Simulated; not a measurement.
**wurtzite CdTe (P6_3mc) under biaxial stress in the basal plane**

Cell and atoms are relaxed with PBEsol to each stress (compression positive); bands and masses by PBEsol with spin-orbit coupling, rigid bands (plane waves, PAW). Strains are changes of length against the unloaded cell.

Space group P6₃mc (No. 186); a = b = 4.5827 Å, c = 7.5164 Å, α = β = 90.00°, γ = 120.00°

```csv
atom,site,symmetry,x,y,z
Cd,2b,3m.,0.3333,0.6667,0.0003
Te,2b,3m.,0.3333,0.6667,0.3747
```

```tsv
stress (GPa)	strain c (%)	strain basal x (%)	gap (eV)	mₑ* c	mₑ* basal x	mₕ* c	mₕ* basal x
-2.00	-2.27	2.97	0.291	-	-	0.22	0.92
-1.00	-1.11	1.43	0.380	-	-	0.47	0.88
0	0	0	0.417	0.056	0.061	0.89	0.54
1.00	1.07	-1.34	0.400	0.059	0.064	1.09	0.27
2.00	2.12	-2.62	0.359	-	-	1.14	0.192
```

c is the normal of the loaded plane; basal y strains as basal x. Masses are conductivity masses at 300 K in electron masses.

From the two loads next to zero, find the biaxial modulus and the ratio of out-of-plane to in-plane strain.

Between -1.00 and 1.00 GPa the strain along basal x changes by -2.77 % and that along c by 2.18 %. The modulus is 2.00/0.0277 = 72 GPa and the ratio of the strains 0.79 (PBEsol, atoms relaxed).

How fast does the gap move on either side of zero load?

Under tension, (0.291 − 0.417) eV over -2.00 GPa = 63 meV/GPa, or about -4.2 eV per unit strain; under compression, (0.359 − 0.417) eV over 2.00 GPa = -29 meV/GPa, or about 2.2 eV per unit strain. The two slopes part by 92 meV/GPa; gaps are resolved to about 0.01 eV, which allows 10 meV/GPa, so they differ, even in sign: the gap has a turning point near zero load.

Take the carrier density and the relaxation time as fixed, so that ρ ∝ m*. What gauge factor (Δρ/ρ)/ε follows for current along basal x at the loads next to zero?

holes at -1.00 GPa: (0.88/0.54 − 1)/0.0143 ≈ 44; holes at 1.00 GPa: (0.27/0.54 − 1)/-0.0134 ≈ 37. These are means over a finite load; the small-strain gauge factor differs, most where the load has already emptied the upper valleys or bands. Carriers and loads whose mass moves by under 12 % aren't resolved and aren't listed. The change of shape, which adds a term of order 1 to 2, and that of the scattering between valleys or bands are left out.

Masses are those of dilute carriers in rigid bands with one relaxation time, without polarons. Third decimals of gaps are kept for the arithmetic. Every relaxation keeps the wurtzite phase (space group P6_3mc under this load), so a transition, a distortion that breaks the symmetry or fracture can't show.

CdTe (P6_3mc) is not the form stable at room temperature and pressure; it is a metastable, high-pressure, high- or low-temperature or hypothetical form.
